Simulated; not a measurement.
## Ge, thickness series

Base system: Ge in the diamond structure (space group Fd-3m, No. 227; a = 5.762 Å). Axes: x, y, z lie along the cube axes.

Free-standing slabs (2 atom(s) a layer) normal to [110] with 15 Å of vacuum; in-plane cell held at bulk.

Method: plane-wave PAW DFT at the PBE level (unnamed code 420 eV), spin-orbit coupling left out.

Candidates:
(a) 2 layers
(b) 5 layers
(c) 3 layers
(d) 1 layer

For the base:

* **Shortest interatomic distance**: 249.5 pm

Task: Order them by shortest interatomic distance, lowest first.

Result: (d) 1 layer (239.0 pm), (a) 2 layers (242.6 pm), (c) 3 layers (245.4 pm), (b) 5 layers (246.4 pm)

Stability against distortions was not tested.
